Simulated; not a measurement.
Some atoms of an NVE trajectory of InN (zinc blende; a metastable form), cell In32N32, begun in the crystal structure [in the run: it stayed crystalline; mean temperature 713 K (target 680 K); density 6.51 g/cm³, volume +6 % from the start crystal's]; time step 1.5 fs, velocity Verlet. Method: PBE (plane waves, PAW). On the run's last frame a denser k-mesh moved the forces by 0.033 eV/Å rms, the static pressure by -0.50 GPa and the free energy by -20 meV/atom, which is about how far such values are converged.

| atom | mass (u) | x y z (Å) | v (Å/fs) | F (eV/Å) |
|---|---|---|---|---|
| N11 | 14.007 | 4.13330 1.51452 6.24697 | -0.008955 -0.016487 -0.000801 | -0.7527 -0.4101 0.1373 |
| In30 | 114.818 | 0.15212 7.74750 7.45455 | 0.000414 -0.000919 -0.000216 | -0.7435 0.2089 0.8672 |
| In40 | 114.818 | 7.79992 3.05798 0.01650 | 0.001333 0.000706 0.002494 | -0.6710 -1.7828 0.0597 |
| In45 | 114.818 | 5.41449 0.32897 4.80693 | -0.001643 0.000700 -0.000794 | -1.2247 -0.5776 0.8800 |
| In48 | 114.818 | 7.86893 2.68398 5.05504 | -0.005124 0.000909 0.003932 | 0.6714 0.1241 -0.1648 |
| N51 | 14.007 | 9.10174 6.59512 1.20273 | 0.002272 0.006159 -0.003614 | 0.2330 -0.8034 0.2210 |

Give their positions one step later.

x' = x + vΔt + FΔt²/(2m), with 1 eV/(Å·u) = 0.0096485 Å/fs².
```json
[
 {"atom": "N11", "x' y' z' (Å)": "4.11928 1.48947 6.24588"},
 {"atom": "In30", "x' y' z' (Å)": "0.15267 7.74614 7.45430"},
 {"atom": "In40", "x' y' z' (Å)": "7.80185 3.05887 0.02025"},
 {"atom": "In45", "x' y' z' (Å)": "5.41191 0.32997 4.80582"},
 {"atom": "In48", "x' y' z' (Å)": "7.86131 2.68535 5.06092"},
 {"atom": "N51", "x' y' z' (Å)": "9.10533 6.60374 1.19748"}
]
```
